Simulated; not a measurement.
Cell of (GaSb)14/(InP)4 zinc blende (111) superlattice on InP, with its geometry taken from a PBE run:

```
CELL_PARAMETERS angstrom
      4.21436     0.00000     0.00000
     -2.10718     3.64974     0.00000
      0.00000     0.00000    65.03139
ATOMIC_POSITIONS crystal
  Ga 0.00000 0.00000 0.00093
  Sb 0.00000 0.00000 0.04238
  Ga 0.33333 0.66667 0.05731
  Sb 0.33333 0.66667 0.09847
  Ga 0.66667 0.33333 0.11347
  Sb 0.66667 0.33333 0.15465
  Ga 0.00000 0.00000 0.16967
  Sb 0.00000 0.00000 0.21085
  Ga 0.33333 0.66667 0.22587
  Sb 0.33333 0.66667 0.26706
  Ga 0.66667 0.33333 0.28208
  Sb 0.66667 0.33333 0.32327
  Ga 0.00000 0.00000 0.33829
  Sb 0.00000 0.00000 0.37948
  Ga 0.33333 0.66667 0.39450
  Sb 0.33333 0.66667 0.43569
  Ga 0.66667 0.33333 0.45070
  Sb 0.66667 0.33333 0.49189
  Ga 0.00000 0.00000 0.50690
  Sb 0.00000 0.00000 0.54808
  Ga 0.33333 0.66667 0.56310
  Sb 0.33333 0.66667 0.60428
  Ga 0.66667 0.33333 0.61929
  Sb 0.66667 0.33333 0.66048
  Ga 0.00000 0.00000 0.67551
  Sb 0.00000 0.00000 0.71671
  Ga 0.33333 0.66667 0.73172
  Sb 0.33333 0.66667 0.77263
  In 0.66667 0.33333 0.79216
  P  0.66667 0.33333 0.83145
  In 0.00000 0.00000 0.84478
  P  0.00000 0.00000 0.88441
  In 0.33333 0.66667 0.89772
  P  0.33333 0.66667 0.93734
  In 0.66667 0.33333 0.95063
  P  0.66667 0.33333 0.99050
```

Calculation: HSE06 (plane waves to 420 eV, PAW). No spin–orbit coupling. Its k-point mesh 6×6×1, Fermi–Dirac width 0.01 eV. HSE06 ran on meshes of its own (6×6×1); its edges and gaps are taken over the mesh and over extra points off it, mostly where PBE has its edges. The superlattice comes out without a gap in this run (filled and empty states meet at Γ), so the potential's slow drift across the layers depends on this coarse mesh and is rough.

Give the plane-averaged electrostatic potential energy of an electron along the normal (the smooth PAW potential), about its mean over the cell.


| z (Å) | V (eV) |
|---|---|
| 0.000 | -3.39 |
| 1.156 | 5.22 |
| 2.168 | 0.38 |
| 3.324 | -4.28 |
| 4.335 | 2.16 |
| 5.492 | 3.32 |
| 6.648 | -3.97 |
| 7.659 | -0.07 |
| 8.815 | 5.24 |
| 9.827 | -1.91 |
| 10.983 | -2.27 |
| 12.139 | 5.22 |
| 13.151 | 0.08 |
| 14.307 | -4.25 |
| 15.463 | 3.40 |
| 16.475 | 3.07 |
| 17.631 | -4.11 |
| 18.642 | -0.03 |
| 19.798 | 5.12 |
| 20.955 | -2.66 |
| 21.966 | -2.21 |
| 23.122 | 5.18 |
| 24.134 | -0.13 |
| 25.290 | -4.28 |
| 26.446 | 3.45 |
| 27.458 | 2.83 |
| 28.614 | -4.26 |
| 29.625 | -0.01 |
| 30.782 | 4.97 |
| 31.938 | -2.83 |
| 32.949 | -2.17 |
| 34.105 | 5.13 |
| 35.261 | -1.32 |
| 36.273 | -4.30 |
| 37.429 | 3.51 |
| 38.441 | 2.56 |
| 39.597 | -4.42 |
| 40.753 | 0.94 |
| 41.765 | 4.82 |
| 42.921 | -2.99 |
| 43.932 | -2.12 |
| 45.088 | 5.07 |
| 46.245 | -1.52 |
| 47.256 | -4.32 |
| 48.412 | 3.61 |
| 49.424 | 2.49 |
| 50.580 | -3.13 |
| 51.736 | -3.20 |
| 52.748 | 4.89 |
| 53.904 | -4.18 |
| 55.060 | -4.28 |
| 56.072 | 4.58 |
| 57.228 | -2.67 |
| 58.239 | -5.62 |
| 59.395 | 4.08 |
| 60.551 | -0.99 |
| 61.563 | -6.26 |
| 62.719 | 3.24 |
| 63.731 | 2.70 |
| 64.887 | -4.91 |
